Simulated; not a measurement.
Start from NaCl in the rock salt structure (space group Fm-3m, No. 225).

```
CELL_PARAMETERS angstrom
      0.00000     2.84777     2.84777
      2.84777     0.00000     2.84777
      2.84777     2.84777     0.00000
ATOMIC_POSITIONS crystal
  Na 0.00000 0.00000 0.00000
  Cl 0.50000 0.50000 0.50000
```

Cartesian axes are those of the cell as printed.

Calculations: PBE (plane waves to 420 eV, PAW, without spin-orbit coupling).

Base values:

```
Item        Value
--------  -------
Band gap  5.00 eV
```

Perturbation: tensile biaxial strain of 0.42 % in the plane normal to [111], as in epitaxy on a mismatched substrate; the out-of-plane cell vector and the atoms relax.

Estimate the effect on the out-of-plane strain.

The out-of-plane strain comes out as -0.31 %.

Estimate the effect on the band gap.

The band gap shrinks by 0.04 eV, from 5.00 eV to 4.96 eV.

No phonon test of stability was made.

The program is a quantum-chemistry and plane-wave code.
